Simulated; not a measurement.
Cells marked so need not be the phases stable at ambient conditions, and some may be hypothetical.

No gap correction and no spin-orbit coupling; mid-gap values are interpolated between computed energies.

A. Ca(CdAs)2 (P-3m1, not sure to be the ambient phase, 5 atoms a cell, 24.3 Å³ an atom), along the normal of (111)
B. LiBr (Fm-3m, rock salt, 2 atoms a cell, 20.2 Å³ an atom), along the normal of (111)
C. RbCl (Fm-3m, rock salt, 2 atoms a cell, 36.2 Å³ an atom), along the normal of (111)

Question: Put the candidates in order of mid-gap decay constant of the slowest evanescent state, lowest first, for r2SCAN.

Answer: A (0.06 1/Å), B (0.35 1/Å), C (0.45 1/Å)
